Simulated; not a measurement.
Results of HSE06 (plane waves, PAW) for antifluorite Li₂Te.

The input as run:

Input:
```yaml
crystal:
  lattice:
    - [0.0, 3.1850951444, 3.1850951444]
    - [3.1850951444, 0.0, 3.1850951444]
    - [3.1850951444, 3.1850951444, 0.0]
  atoms:
    - { symbol: Li, position: [0.25, 0.25, 0.25] }
    - { symbol: Li, position: [0.75, 0.75, 0.75] }
    - { symbol: Te, position: [0.0, 0.0, 0.0] }
basis:
  ecutwfc: 460
  ecutrho_ratio: 4
  xc_grid: 2
kpoints:
  mp_grid: { grid: [8, 8, 8] }
hamiltonian:
  xc: hse06
  dispersion: none
  pseudopotentials: { kind: paw }
scf:
  occupations: { method: fermi_dirac, width: 0.01 }
  convergence: { dr2_threshold: 0.0000000003 }
output:
  forces: true
  stress: true
  eigenvalues: true
```

How many irreducible k-points, plane waves at Γ does the program set up, and what pressure does the run end with?

29 irreducible k-points, 1459 plane waves at Γ; P = 1.55 GPa, so the cell is compressed on average and its volume would grow at this level.

Excerpt of the program's output:

```
WARN output.stress: scf.exx.energy_threshold = 1e-6 eV is looser than the 3e-8 eV advised for a stress under a hybrid functional (1e-8 eV for each atom of the …
Crystal: 3 atoms, lattice volume = 64.625 Å³
Basis set: ecut = 460 eV, 1459 PW (Γ), exchange–correlation on 64×64×64 points (8 copies of the dense FFT grid, shifted against one another)
Bands: 15, of which v1, the nominal top of the filled ones, is band 11 counted from 1 (10 counted from 0)
Symmetry: 48 space group operations
Space group: Fm-3m (ITA 225), of the structure as read, at distance tolerance 4.0e-5 Å
k-points: 29 of 512
SCF iter   1: F=—  HF=-7392.444486 eV  |F-HF|=—  |Δ(HF+E_count)|=         —  Δρ=9.00e-4  dr2=1.09e-3
SCF iter   2: F=-7392.444606 eV  HF=-7392.444562 eV  |F-HF|=4.34e-5  |Δ(HF+E_count)|=   7.63e-5  Δρ=2.96e-4  dr2=5.35e-5
Crystal: 3 atoms, lattice volume = 64.625 Å³
Initial density: handed on by an earlier stage of this run
  ...
Crystal: 3 atoms, lattice volume = 64.625 Å³
SCF iter   5: F=—  HF=-7397.307525 eV  |F-HF|=—  |Δ(HF+E_count)|=   3.58e-8  Δρ=1.35e-6  dr2=3.74e-9
SCF iter   6: F=-7397.307525 eV  HF=-7397.307525 eV  |F-HF|=3.82e-11  |Δ(HF+E_count)|=   1.28e-9  Δρ=3.07e-7  dr2=2.66e-10
SCF 3 converged in 6 iterations: F = -7397.307525 eV  dr2 = 2.66e-10
Free energy (F): -7397.307525 eV
Internal energy: -7397.307525 eV  (E = F + TS)
E sigma→0 (E₀):  -7397.307525 eV
Fermi energy:    5.376069 eV
--- Forces (eV/Å), atoms counted from 1 ---
  atom   1  Li    -0.00000000     0.00000000     0.00000000
  atom   2  Li     0.00000000    -0.00000000    -0.00000000
  atom   3  Te    -0.00000000    -0.00000000     0.00000000
--- Stress (GPa, compression-positive) ---
        1.552572       0.000000      -0.000000
        0.000000       1.552572       0.000000
        0.000000       0.000000       1.552572
  P = ⅓ Tr σ = 1.5526 GPa (15.526 kbar)
```

The cell is one volume of an energy–volume scan, off the minimum.

The PAW data were made under PBE.

It cost very roughly 4 core-minutes of CPU time.
